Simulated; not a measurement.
Defect migration in orthorhombic CsSnBr3: interstitial Li, charge state +1. The step: several atoms move together, Li the farthest; the atom moves 2.79 Å along (0.09, 0.12, -0.28) of the unit cell; the moving atom starts with neighbours Br at 2.53, 2 Br at 2.55, Br at 2.65; Sn at 3.21 Å and ends with 2 Br at 2.43, Br at 2.43 Å. DFT values are from the program (plane-wave PAW, 420 eV unless said) in a cell of 80 host sites, spin-restricted, static, with no finite-size correction. The charge state is imposed; whether it is stable for some Fermi level was not computed. Sites that were not tried may lie lower. For the PBE band: the saddle point's order was not checked.

```
Level                                                                    Forward barrier (eV)  Cost of the band or of the saddle's single point
-----------------------------------------------------------------------  --------------------  ------------------------------------------------
CHGNet universal potential (has no charge state), its own band                           0.15                                                 -
PBE, one k-point at (0.250, 0.250, 0.250), band relaxed                                  0.18               about 7 core-hours (a rough figure)
PBE, a 2×2×2 k-point mesh shifted by half a step, same geometries                        0.17            about 16 core-minutes (a rough figure)
r2SCAN at 500 eV, one k-point at (0.250, 0.250, 0.250), same geometries                  0.09                     around 7 core-minutes (rough)
```

The program is a first-principles code.
